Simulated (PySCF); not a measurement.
PySCF 2.14.0, BP86/def2-svp, df: B(H)2(Me)(PH3) (BC.P), 11 atoms. The geometry is a generated start, not checked to be a minimum at this level.

```json
{
  "task": "energy",
  "method": "bp86",
  "basis": "def2-svp",
  "two_electron_scheme": "density fitting",
  "mol.max_memory": "3000 MB",
  "mf.max_cycle": "100",
  "mf.conv_tol": "1e-09 (default)",
  "mf.grids.level": "3 (default)",
  "basis_functions": "86",
  "grid_points": "125808"
}
```

```xyz
11

B      0.4802     0.4633     0.5434
H      0.4948     0.2009     1.7101
H      1.4898     0.9902     0.1787
C     -0.8873     1.1855     0.0287
H     -1.0027     2.1587     0.5021
H     -1.7839     0.6106     0.2697
H     -0.8959     1.3583    -1.0488
P      0.5219    -1.2706    -0.3129
H      0.5736    -1.3733    -1.6948
H     -0.5306    -2.1553    -0.1367
H      1.5401    -2.1683    -0.0397
```

With the defaults (mf.DIIS = CDIIS, mf.diis = true, mf.level_shift = 0, mf.diis_space = 8, mf.init_guess = minao) it converges in 12 Fock builds. One run each on 2 threads, 1 BLAS thread, with these changes:
- mf.init_guess = huckel
- mf.diis_space = 5
- mf.init_guess = atom
- mf.DIIS = EDIIS
- mf.diis = false
- mf.level_shift = 0.3 Hartree
- mf.diis_space = 3
- mf.level_shift = 0.1 Hartree
- mf.diis_space = 12

Which of these changes keep the SCF from converging, or lead it to another solution?

No convergence: mf.DIIS = EDIIS; mf.diis = false (the run ends without SCF convergence in 100 cycles). The rest reach the solution of the defaults.

```csv
setting,Fock builds,end
the defaults,12,same solution
mf.level_shift = 0.1 Hartree,12,same solution
mf.diis_space = 12,12,same solution
mf.diis_space = 5,12,same solution
mf.init_guess = atom,12,same solution
mf.level_shift = 0.3 Hartree,14,same solution
mf.init_guess = huckel,14,same solution
mf.diis_space = 3,14,same solution
mf.DIIS = EDIIS,101,no convergence
mf.diis = false,101,no convergence
```
